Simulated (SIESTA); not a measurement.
```
YCu5
1.0
    4.98769     0.00000     0.00000
   -2.49385     4.31947     0.00000
    0.00000     0.00000     4.02142
Y Cu
1 5
Direct
  0.00000   0.00000   0.01243
  0.33333   0.66667   0.00000
  0.66667   0.33333   0.00000
  0.50000   0.00000   0.50000
  0.50000   0.50000   0.50000
  0.00000   0.50000   0.50000
```

Computed with LDA PW92, numerical atomic orbitals DZP, PseudoDojo LDA standard norm-conserving potentials (rewritten from UPF to PSML) in SIESTA.

The set-up and first iterations of a SIESTA log for YCu5 (P6mm, 6 atoms in the cell):

```
reinit: Reading from file input.fdf

reinit: System Name: YCu5
reinit: System Label: ycu5

coor:   Atomic-coordinates input format  =     Cartesian coordinates
coor:                                          (in Angstroms)

siesta: Atomic coordinates (Bohr) and species
siesta:      0.00000   0.00000   0.09448  1        1
siesta:     -0.00000   5.44174   0.00000  2        2
siesta:      4.71269   2.72087   0.00000  2        3
siesta:      4.71269   0.00000   3.79969  2        4
siesta:      2.35634   4.08131   3.79969  2        5
siesta:     -2.35634   4.08131   3.79969  2        6

siesta: System type = bulk

initatomlists: Number of atoms, orbitals, and projectors:      6   114   108

siesta: ******************** Simulation parameters ****************************
redata: Spin configuration                          = none
redata: Time-Reversal Symmetry                      = T
redata: Number of Atomic Species                    =        2
   [... lines left out ...]
diag: Use parallel 2D distribution                  =   F
diag: Parallel block-size                           = 64
diag: Parallel distribution                         =     1 x     1
diag: Used triangular part                          = Lower
diag: Absolute tolerance                            =  0.100E-15
diag: Orthogonalization factor                      =  0.100E-05
diag: Memory factor                                 =  1.0000

superc: Internal auxiliary supercell:     5 x     5 x     5  =     125
superc: Number of atoms, orbitals, and projectors:    750  14250  13500

                        Single-point calculation

superc: Internal auxiliary supercell:     5 x     5 x     5  =     125
superc: Number of atoms, orbitals, and projectors:    750  14250  13500

outcell: Unit cell vectors (Ang):
        4.987692    0.000000    0.000000
       -2.493846    4.319468    0.000000
        0.000000    0.000000    4.021419

outcell: Cell vector modules (Ang)   :    4.987692    4.987692    4.021419
outcell: Cell angles (23,13,12) (deg):     90.0000     90.0000    120.0000
outcell: Cell volume (Ang**3)        :     86.6382
new_DM -- step:     1
Initializing Density Matrix...

Attempting to read DM from file... Failed...
DM filled with atomic data:

InitMesh: MESH = 54 x 54 x 50 = 145800
InitMesh: Mesh cutoff (required, used) =   400.000   427.251 Ry

stepf: Fermi-Dirac step function
        iscf     Eharris(eV)        E_KS(eV)     FreeEng(eV)     dDmax    Ef(eV) dHmax(eV)
   scf:    1   -25688.775862   -26500.537548   -26501.017215  3.294898  2.283274 60.444545
   scf:    2   -26799.107864   -26869.891635   -26869.960451  3.053794 -2.482695 17.925061
   scf:    3   -26885.226070   -26878.387906   -26878.476441  0.225097 -2.245988 11.809949
   scf:    4   -26875.675581   -26881.258904   -26881.406115  0.346224 -2.033969  6.062702
   scf:    5   -26840.356381   -26870.210392   -26870.280023  0.491063 -2.560784 13.859023
```

The only SCF criterion switched on is the free energy's, with a tolerance of 1.0E-12 eV; those on the density matrix and the Hamiltonian are off. At most 150 iterations are allowed.

Q: Will this run converge, and how will it end?

A: The run ended unconverged after 150 iterations. The density matrix, Hamiltonian and energies had settled to all printed digits, but the tolerance is finer than double-precision rounding of a total energy this large, so the test was never met. The fault lies in the threshold, not in the mixing or the material. The log goes on:

```
   [... 141 lines left out ...]
   scf:  147   -26883.381970   -26883.381970   -26883.524675  0.000000 -2.412137  0.000000
   scf:  148   -26883.381970   -26883.381970   -26883.524675  0.000000 -2.412137  0.000000
   scf:  149   -26883.381970   -26883.381970   -26883.524675  0.000000 -2.412137  0.000000
   scf:  150   -26883.381970   -26883.381970   -26883.524675  0.000000 -2.412137  0.000000
SCF_NOT_CONV: SCF did not converge in maximum number of steps (required).
SCF_NOT_CONV: SCF did not converge in maximum number of steps (required).
Geom step, scf iteration, dDmax, dHmax:    0   150      0.000000     0.000000
Geom step, scf iteration, dDmax, dHmax:    0   150      0.000000     0.000000

ABNORMAL_TERMINATION
ABNORMAL_TERMINATION
Stopping Program from Node:    0
Stopping Program from Node:    0
```

The starting cell comes from a database of computed structures (which also holds hypothetical and non-ambient phases and stackings), without a prior relaxation at this level. Its lattice was rescaled by up to half a per cent. One atom was moved a little off its site on purpose. Values carry the incompleteness of an atom-centred basis.

The run was DFT, LDA PW92, numerical atomic orbitals DZP, PseudoDojo LDA standard norm-conserving potentials (rewritten from UPF to PSML). Main settings of its input:

| setting | value |
|---|---|
| XC.functional | LDA |
| XC.authors | PW92 |
| potentials | PseudoDojo LDA standard |
| PAO.BasisSize | DZP |
| PAO.EnergyShift | 0.01 Ry |
| MeshCutoff | 400 Ry |
| kgrid.MonkhorstPack | 4 4 4 |
| OccupationFunction | FD |
| ElectronicTemperature | 1160.45 K |
| MaxSCFIterations | 150 |
| SCF.Mixer.Method | Broyden |
| SCF.Mixer.Weight | 0.2 |
| SCF.DM.Converge | false |
| SCF.H.Converge | false |
| SCF.FreeE.Converge | true |
| SCF.FreeE.Tolerance | 1.0E-12 eV |
